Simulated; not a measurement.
Substrate model: cubic HfO2(111), 2x2 cell, 3 O-Hf-O trilayers, lowest trilayer fixed; cell 7.2 x 7.2 Å at 60°; two cation sites carry OH and two anion sites H; about 9 Å thick over the host's atoms, 12 atoms held. All values below come from PBE-D3(BJ) (plane waves to 420 eV, PAW). k mesh 2 x 2 x 1. The slab states were run without spin polarisation. No spin-orbit coupling. Results hold for this slab, coverage and mesh. No zero-point or entropy terms are included. Each state was relaxed from one prepared geometry.

End state of this step: SiH4 exchanges a ligand with a surface O-H group and H2 forms. Atoms near the product:

```
atom    x (Å)   y (Å)   z (Å)
------  -----  ------  ------
O(1)    6.117   1.082   9.091
O(2)    6.538  -1.872   8.803
O(36)   3.877   0.175   9.783
H(37)   3.333   0.761  10.326
O(38)   8.590  -2.803   9.959
H(39)   6.209  -1.097  12.043
H(40)   5.360   0.695   9.638
H(41)   7.200  -2.168   9.498
Si(a0)  2.133  -2.819  11.449
H(a1)   5.640  -1.071  11.550
H(a2)   1.908  -1.499  12.112
H(a3)   1.509  -3.892  12.284
H(a4)   3.598  -3.077  11.338
```

### Question
What energy does it take to move H2 into the gas, one a cell, with the surface relaxed behind it, and what are its closest contacts before it leaves?

### Answer
0.11 eV. Its closest contacts to the rest of the cell: H(a1)...H(40) 2.62 Å, H(a1)...O(36) 2.79 Å, H(a1)...H(41) 2.80 Å.

The cubic phase is not the stable one at low temperature (that is monoclinic); the slab is cut from it, its cell and bottom layer are held, and the free layers may rumple.
